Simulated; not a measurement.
Consider the energy of the reaction as written. Reaction: 32 SiC (3C, zinc blende) + 8 H2 (gas) → cell A. A negative value means that the right-hand side lies lower.

Cell A: a cell of 64 sites of SiC (3C, zinc blende, F-43m) with composition C32H16Si32, all Si and C sites filled as in the perfect crystal and eight H2 molecules added in interstitial sites; spin state with PBE: run without spin, k-point mesh 3×3×3.
```yaml
crystal:
  lattice:
    - [8.75945, 0.00000, 0.00000]
    - [0.00000, 8.75945, 0.00000]
    - [0.00000, 0.00000, 8.75945]
  atoms:
    - { symbol: Si, position: [0.12441, 0.12797, 0.12229] }
    - { symbol: C, position: [0.00000, 0.00000, 0.00000] }
    - { symbol: Si, position: [0.37542, 0.37142, 0.12192] }
    - { symbol: C, position: [0.24979, 0.24986, 0.99993] }
    - { symbol: Si, position: [0.37154, 0.12461, 0.37840] }
    - { symbol: C, position: [0.24840, 0.00000, 0.25000] }
    - { symbol: Si, position: [0.12859, 0.37220, 0.37457] }
    - { symbol: C, position: [0.00000, 0.25053, 0.25000] }
    - { symbol: Si, position: [0.12797, 0.12441, 0.62229] }
    - { symbol: C, position: [0.00000, 0.00000, 0.50000] }
    - { symbol: Si, position: [0.37142, 0.37542, 0.62192] }
    - { symbol: C, position: [0.24986, 0.24979, 0.49993] }
    - { symbol: Si, position: [0.37220, 0.12859, 0.87457] }
    - { symbol: C, position: [0.25053, 0.00000, 0.75000] }
    - { symbol: Si, position: [0.12461, 0.37154, 0.87840] }
    - { symbol: C, position: [0.00000, 0.24840, 0.75000] }
    - { symbol: Si, position: [0.12859, 0.62780, 0.12543] }
    - { symbol: C, position: [0.00000, 0.50000, 0.00164] }
    - { symbol: Si, position: [0.37154, 0.87539, 0.12160] }
    - { symbol: C, position: [0.24986, 0.75021, 0.00007] }
    - { symbol: Si, position: [0.37542, 0.62858, 0.37808] }
    - { symbol: C, position: [0.25214, 0.50000, 0.25000] }
    - { symbol: Si, position: [0.12441, 0.87203, 0.37771] }
    - { symbol: C, position: [0.00000, 0.74947, 0.25000] }
    - { symbol: Si, position: [0.12461, 0.62846, 0.62160] }
    - { symbol: C, position: [0.00000, 0.50000, 0.49836] }
    - { symbol: Si, position: [0.37220, 0.87141, 0.62543] }
    - { symbol: C, position: [0.24979, 0.75014, 0.50007] }
    - { symbol: Si, position: [0.37142, 0.62458, 0.87808] }
    - { symbol: C, position: [0.24778, 0.50000, 0.75000] }
    - { symbol: Si, position: [0.12797, 0.87559, 0.87771] }
    - { symbol: C, position: [0.00000, 0.75160, 0.75000] }
    - { symbol: Si, position: [0.62846, 0.12461, 0.12160] }
    - { symbol: C, position: [0.50000, 0.00000, 0.99836] }
    - { symbol: Si, position: [0.87141, 0.37220, 0.12543] }
    - { symbol: C, position: [0.75014, 0.24979, 0.00007] }
    - { symbol: Si, position: [0.87559, 0.12797, 0.37771] }
    - { symbol: C, position: [0.75160, 0.00000, 0.25000] }
    - { symbol: Si, position: [0.62458, 0.37142, 0.37808] }
    - { symbol: C, position: [0.50000, 0.24778, 0.25000] }
    - { symbol: Si, position: [0.62780, 0.12859, 0.62543] }
    - { symbol: C, position: [0.50000, 0.00000, 0.50164] }
    - { symbol: Si, position: [0.87539, 0.37154, 0.62160] }
    - { symbol: C, position: [0.75021, 0.24986, 0.50007] }
    - { symbol: Si, position: [0.87203, 0.12441, 0.87771] }
    - { symbol: C, position: [0.74947, 0.00000, 0.75000] }
    - { symbol: Si, position: [0.62858, 0.37542, 0.87808] }
    - { symbol: C, position: [0.50000, 0.25214, 0.75000] }
    - { symbol: Si, position: [0.62458, 0.62858, 0.12192] }
    - { symbol: C, position: [0.50000, 0.50000, 0.00000] }
    - { symbol: Si, position: [0.87559, 0.87203, 0.12229] }
    - { symbol: C, position: [0.75021, 0.75014, 0.99993] }
    - { symbol: Si, position: [0.87141, 0.62780, 0.37457] }
    - { symbol: C, position: [0.74786, 0.50000, 0.25000] }
    - { symbol: Si, position: [0.62846, 0.87539, 0.37840] }
    - { symbol: C, position: [0.50000, 0.75222, 0.25000] }
    - { symbol: Si, position: [0.62858, 0.62458, 0.62192] }
    - { symbol: C, position: [0.50000, 0.50000, 0.50000] }
    - { symbol: Si, position: [0.87203, 0.87559, 0.62229] }
    - { symbol: C, position: [0.75014, 0.75021, 0.49993] }
    - { symbol: Si, position: [0.87539, 0.62846, 0.87840] }
    - { symbol: C, position: [0.75222, 0.50000, 0.75000] }
    - { symbol: Si, position: [0.62780, 0.87141, 0.87457] }
    - { symbol: C, position: [0.50000, 0.74786, 0.75000] }
    - { symbol: H, position: [0.95670, 0.00000, 0.25000] }
    - { symbol: H, position: [0.04330, 0.00000, 0.25000] }
    - { symbol: H, position: [0.00000, 0.95670, 0.75000] }
    - { symbol: H, position: [0.00000, 0.04330, 0.75000] }
    - { symbol: H, position: [0.00000, 0.50000, 0.20660] }
    - { symbol: H, position: [0.00000, 0.50000, 0.29340] }
    - { symbol: H, position: [0.95648, 0.50000, 0.75000] }
    - { symbol: H, position: [0.04352, 0.50000, 0.75000] }
    - { symbol: H, position: [0.50000, 0.95648, 0.25000] }
    - { symbol: H, position: [0.50000, 0.04352, 0.25000] }
    - { symbol: H, position: [0.50000, 0.00000, 0.70660] }
    - { symbol: H, position: [0.50000, 0.00000, 0.79340] }
    - { symbol: H, position: [0.45659, 0.50000, 0.25000] }
    - { symbol: H, position: [0.54341, 0.50000, 0.25000] }
    - { symbol: H, position: [0.50000, 0.45659, 0.75000] }
    - { symbol: H, position: [0.50000, 0.54341, 0.75000] }
```

Reference: SiC (3C, zinc blende, F-43m), 64 atoms in the cell, a perfect crystal on lattice vectors that match the other cells', k-point mesh 3×3×3 on the run's own vectors.

Reference: an isolated H2 molecule (singlet) in a box of 11 × 11 × 13 Å.

All numbers come from an electronic-structure code, plane waves with PAW, the program's default PAW set, cutoff 420 eV, 500 eV for r2SCAN. The structures are at rest with PBE, within the held lattices; other levels are single points on them. HSE06 runs on coarser k-point meshes, mended by the PBE difference between the two meshes. Neutral cells; Fermi-Dirac smearing of at most 0.05 eV in the solids, energies taken to zero width. The lattices are those relaxed with PBE, so at other levels the solids can be strained, which adds to the spread. Larger cells are relaxed from a start prepared with the learned potential CHGNet, on a coarser mesh till forces fall under 0.03 eV/Å, which some starts already meet. A dispersion term (D3(BJ), or D4 for r2SCAN) was computed beside these levels and is taken off wherever the name lacks it. Nuclei at rest; no vibrational terms. Cells are local rest points, mostly with their start's symmetry. No correction for cell size. Cell A has symmetry P-42c and got no random move, so less symmetric positions, which may lie lower, weren't tried.

What value does r2SCAN give?

31.31 eV, for 32 SiC (3C, zinc blende) + 8 H2 (gas) → cell A.

List the value at the remaining levels and say how far they part.


| Method | value (eV) | less r2SCAN |
|---|---|---|
| PBE | 30.06 | -1.25 |
| HSE06 | 30.68 | -0.63 |

The levels span 1.25 eV, from PBE (30.06) to r2SCAN (31.31).
